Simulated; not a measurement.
# Response to strain in V3Si

Consider V3Si in the A15 (Cr3Si type) structure (space group Pm-3n, No. 223).

```
V3Si
1.0
    4.70117     0.00000     0.00000
    0.00000     4.70117     0.00000
    0.00000     0.00000     4.70117
V Si
6 2
Direct
  0.25000   0.00000   0.50000
  0.75000   0.00000   0.50000
  0.00000   0.50000   0.25000
  0.00000   0.50000   0.75000
  0.50000   0.25000   0.00000
  0.50000   0.75000   0.00000
  0.00000   0.00000   0.00000
  0.50000   0.50000   0.50000
```

Cartesian axes are those of the cell as printed.

Strains are applied to the cell and any free atomic positions relax; under biaxial strain the out-of-plane vector relaxes too.

Method: Kohn–Sham DFT with the PBE functional, run with PAW and 420 eV plane waves, no spin-orbit coupling.

Candidates:
(a) isotropic strain −3.53 %
(b) biaxial strain −1.79 %, plane normal [001], relaxed out of plane
(c) biaxial strain −1.25 %, plane normal [110], relaxed out of plane
(d) strain tensor (xx, yy, zz, yz, xz, xy) = (+1.62, −0.72, +0.35, +0.04, +0.12, +0.09) %

Notes on the quantities. energy relative to the base: free energy F.

Order them by energy relative to the base, lowest first.

(d) strain tensor (xx, yy, zz, yz, xz, xy) = (+1.62, −0.72, +0.35, +0.04, +0.12, +0.09) % (+2.1 meV/atom), (c) biaxial strain −1.25 %, plane normal [110], relaxed out of plane (+3.6 meV/atom), (b) biaxial strain −1.79 %, plane normal [001], relaxed out of plane (+6.0 meV/atom), (a) isotropic strain −3.53 % (+97 meV/atom)

Without a gap, meshes like the base's 10×10×10 leave anisotropic stresses uncertain by several tenths of a GPa, and small strain energies with them. Stability against distortions was not tested. Seeded moments were not kept for the base. All final runs are without spin polarisation.
